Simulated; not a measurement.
# The (100) surface of germanium, 1 pair of surface atoms bonded, C on one of 2 atoms of the third shell, Cl on every dangling bond (bottom of the slab: built like the top, H on every dangling bond, free)

Method: PBE (plane waves to 420 eV, PAW).

Model: 24-atom slab, 16.6 Å thick at the start with caps and adatoms, 4x7x1 mesh, Fermi-Dirac 0.025 eV, dipole correction, 4 atoms held, the rest relaxed; start symmetry kept, larger cells not searched; no spin (every dangling bond is capped, so no moments are expected), no spin-orbit, no U. The slab shows no gap on its mesh. In PBE it lies 0.40 eV a 1x1 cell over the lowest computed structure of the same composition (1 pair of surface atoms bonded, C on one of 2 atoms under the surface, Cl on every dangling bond).

```yaml
work_function_of_the_top_face: 6.14 eV
energy_released_by_relaxation: 1.68 eV
cost: very roughly 25 core-minutes
```
